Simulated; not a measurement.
Worked calculations on one periodic cell of amorphous Zr20O42Ge: Zr20O42Ge, 63 atoms, volume 814.6 Å³, made by a melt-quench on the CHGNet potential and relaxed with DFT. O atoms were pushed apart under 1.9 Å during the dynamics, to hinder bonds among them. It is a model cell: composition and starting density were chosen by hand, and all elements were melted together. Cycles of charging were run to anneal it. Calculation: PBE, scalar-relativistic without spin-orbit coupling (plane waves to 420 eV, PAW). Sampling: a 2×2×2 Γ-centred mesh; Fermi-Dirac width 0.02 eV; no spin polarisation. Its volume was held where the quench left it, its shape was free, and it stands at a mean pressure of 1.3 GPa with stress components up to 1.4 GPa; the relaxation ran on the zone centre alone. Its density went from a set 5.24 to 5.24 g/cm³. The cell is small and was quenched far faster than a real film, so it is one sample of the glass.

Problem. Count formal charges (Zr +4, O -2, Ge +4). What does the count lead one to expect at the Fermi level, and what does the calculation give?

Solution. 20 × (+4) + 42 × (-2) + 1 × (+4) = 0. The charges balance, so the anion-derived valence states can be full and a gap can open. On this mesh the highest filled and lowest empty level lie 3.72 eV apart, the PBE gap of this cell, with a localised state at one edge or both.

Four energies for an added electron at PBE on the zone centre alone (charged cells in a uniform background, spin-polarised): neutral at the neutral geometry -111900.277 eV; charged at the neutral geometry -111887.716 eV; charged and relaxed -111888.002 eV; neutral at the charged geometry -111899.643 eV.

Problem. Find the two relaxation energies and their sum, the reorganisation energy.

Solution. On charging: -111887.716 − (-111888.002) = 0.286 eV. On discharging: -111899.643 − (-111900.277) = 0.634 eV. The sum is 0.920 eV. The carrier's level spreads over 9 of the 63 atoms' worth, so it counts as partly localised, most on one Zr atom with neighbours O 2.04 Å, O 2.08 Å, O 2.10 Å, O 2.10 Å, O 2.17 Å, O 2.22 Å (neutral geometry). The values are uncorrected: the image energy of a point charge in this cell, 2.84 × 14.40 / (2 × 9.3) = 2.2 eV before screening, is screened by electrons alone at the fixed geometry and by ions too after relaxing, and the carrier can be spread before it relaxes, so the charging term can be off by up to that value times 1/ε∞, some tenths of an eV. The discharging term compares two neutral cells, so image charges touch it only through the relaxed geometry. PBE's self-interaction favours spread-out carriers, so a hybrid can localise more.

Four energies for a hole at PBE on the zone centre alone (charged cells in a uniform background, spin-polarised): neutral at the neutral geometry -111900.277 eV; charged at the neutral geometry -111908.915 eV; charged and relaxed -111909.079 eV; neutral at the charged geometry -111899.405 eV.

Problem. Find the two relaxation energies and their sum, the reorganisation energy.

Solution. On charging: -111908.915 − (-111909.079) = 0.164 eV. On discharging: -111899.405 − (-111900.277) = 0.872 eV. The sum is 1.036 eV. The carrier's level spreads over 3 of the 63 atoms' worth, so it counts as localised, most on one O atom with neighbours Zr 2.02 Å, Zr 2.04 Å (neutral geometry). The values are uncorrected: the image energy of a point charge in this cell, 2.84 × 14.40 / (2 × 9.3) = 2.2 eV before screening, is screened by electrons alone at the fixed geometry and by ions too after relaxing, and the carrier can be spread before it relaxes, so the charging term can be off by up to that value times 1/ε∞, some tenths of an eV. The discharging term again compares two neutral cells. PBE's self-interaction favours spread-out carriers, so a hybrid can localise more.
